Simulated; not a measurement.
We consider MgSe (F-43m, No. 216, 2 atoms in the cell; start mp-13031; a measured phase of this formula has another space group), described by PBEsol (plane waves, PAW).

Run with plane-wave cutoff 520 eV, 10×10×10 k mesh, Fermi–Dirac smearing 0.01 eV, scalar-relativistic PAW data made under PBE.

Cell (relaxed at this level):

Space group F-43m (No. 216); a = b = c = 5.937 Å, α = β = γ = 90.00°

```csv
atom,site,symmetry,x,y,z
Mg,4a,-43m,0.0000,0.0000,0.0000
Se,4c,-43m,0.2500,0.2500,0.2500
```
(The calculation used a cell of 2 atoms; values per cell refer to that cell.)

Question: Give the computed band gap.

Answer: 
- band gap: 2.52 eV (direct)

Spin–orbit coupling is not included.

Static lattice: no zero-point or thermal effects.

Cost on a shared machine: about 8 core-seconds (a rough figure).

A start named mp-… is a Materials Project structure, which need not be a measured phase.
